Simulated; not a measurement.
Input and output of a self-consistent single point for MnSnF6 (R-3, 8 atoms in the cell) (unnamed code).

Method of the run: PBEsol, PAW files made with PBE (plane waves; the unnamed code).

The change in words: lattice scaled by 0.98. Reference geometry:
```xyz
8
Lattice="2.6959 1.5565 4.8603 -2.6959 1.5565 4.8603 0.0000 -3.1129 4.8603" Properties=species:S:1:pos:R:3 pbc="T T T"
Mn     0.0000     0.0000     7.2905
Sn     0.0000     0.0000     0.0000
F     -1.7331     0.2149     6.0390
F      1.7331    -0.2149     8.5419
F      0.6804    -1.6084     6.0390
F     -0.6804     1.6084     8.5419
F      1.0527     1.3935     6.0390
F     -1.0527    -1.3935     8.5419
```
Moments meant for the start (each program seeds them in its own way; μB, in the order of the atoms Mn Sn F F F F F F): 4.0 0.0 0.0 0.0 0.0 0.0 0.0 0.0.

Reference input (self-consistent single point, DFT, PBEsol, plane waves, PAW files made with PBE): kpoints.mp_grid.grid = 3 3 3; hamiltonian.xc = pbesol; hamiltonian.pseudopotentials = {kind: paw} (the program's default PAW files); magnetization.spin_polarized = true; scf.occupations.method = fermi_dirac; scf.occupations.width = 0.01 eV. This run's input differs from it in these lines:

```diff
@@ -3,5 +3,5 @@
   lattice:
-    - [2.69588300, 1.55646900, 4.86031600]
-    - [-2.69588300, 1.55646900, 4.86031600]
-    - [0.00000000, -3.11293800, 4.86031600]
+    - [2.64196500, 1.52534000, 4.76311000]
+    - [-2.64196500, 1.52534000, 4.76311000]
+    - [0.00000000, -3.05067900, 4.76311000]
   atoms:
```

Output, abridged:

```
SCF iter   1: F=—  HF=-14631.432620 eV  |F-HF|=—  |Δ(HF+E_count)|=         —  Δρ=1.18e-1 (↑1.18e-1 ↓1.16e-1)  dr2=6.08e1  dr2_m=6.26e-1  M=5.000 μB ∫|m|=5.000 μB  β_m=0.30  ethr=3.10e-3  ⟨swp⟩=6.0  Hψ=2215  notcnv=0
Mixer restart at iter 1: flushing history
all-band conjugate gradients solve this SCF's bands
preconditioner: auto → Resta (q_TF=auto, 2.517 Å⁻¹)
   [... lines left out ...]
SCF iter  10: F=—  HF=-14623.839683 eV  |F-HF|=—  |Δ(HF+E_count)|=   8.27e-7  Δρ=6.09e-6 (↑2.41e-6 ↓6.09e-6)  dr2=9.11e-8  dr2_m=9.75e-9  M=5.000 μB ∫|m|=5.007 μB  β_m=0.98  ethr=9.49e-10  ⟨swp⟩=2.2  Hψ=979  notcnv=0  defer=59
SCF iter  11: F=-14623.839683 eV  HF=-14623.839683 eV  |F-HF|=5.69e-9  |Δ(HF+E_count)|=   8.21e-8  Δρ=1.16e-6 (↑1.16e-6 ↓1.14e-6)  dr2=7.46e-9  dr2_m=1.98e-11  M=5.000 μB ∫|m|=5.007 μB  ethr=1.28e-10  ⟨swp⟩=10.2  Hψ=2613  notcnv=0
SCF 1 converged in 11 iterations: F = -14623.839683 eV  dr2 = 7.46e-9
Magnetization: 5.0000 μB (38.0000 up, 33.0000 down)
Absolute magnetization: 5.0062 μB (∫|ρ↑−ρ↓|, with the PAW one-centre terms)
Spin contamination: 0.0038 ħ² per cell (⟨S²⟩ above its minimum at these occupations)
Per-site moments (μB) at R_I (Å): [(4.159926553665826, 0.8685187381528197), (0.014766860045357218, 0.8201527134395041), (0.03254648225824833, 0.8201527134395042), (0.032546482258248424, 0.8201527134395042), (0.03254648225824852, 0.8201527134395044), [...]
Free energy (F): -14623.839683 eV
Internal energy: -14623.839683 eV  (E = F + TS)
E sigma→0 (E₀):  -14623.839683 eV
Fermi energy:    5.306680 eV
--- Forces (eV/Å), atoms counted from 1 ---
  atom   1  Mn     0.00000000     0.00000000    -0.00000000
   [... lines left out ...]
  atom   8  F      0.02434404     0.10046148    -0.04191649
--- Stress (GPa, compression-positive) ---
       -0.589161      -0.000000       0.000000
        0.000000      -0.589161       0.000000
       -0.000000       0.000000      -0.560317
  P = ⅓ Tr σ = -0.5795 GPa (-5.795 kbar)
  The stress holds the Pulay correction. Without it, at fixed plane waves, as pw.x and ABINIT print it: P = -0.9945 GPa
```

The run converged in 11 iterations. Against the reference run the free energy drops by 19.4 meV/atom, the pressure goes from -6.00 to -0.58 GPa, the largest force goes from 0.466 to 0.112 eV/Å, the gap on the mesh goes from 1.022 to 1.075 eV and the size of the net moment stays at 0.62 μB/atom.

The starting cell comes from a database of computed structures (which also holds hypothetical and non-ambient phases and stackings), without a prior relaxation at this level. Its lattice was rescaled by a random factor within 2.5 % of one. For this run, on top of that: lattice scaled by 0.98. With one magnetic atom in the cell only a parallel order is possible. The unnamed code's pressure includes its estimate of the finite-basis (Pulay) stress.

Keys are those of the unnamed code.
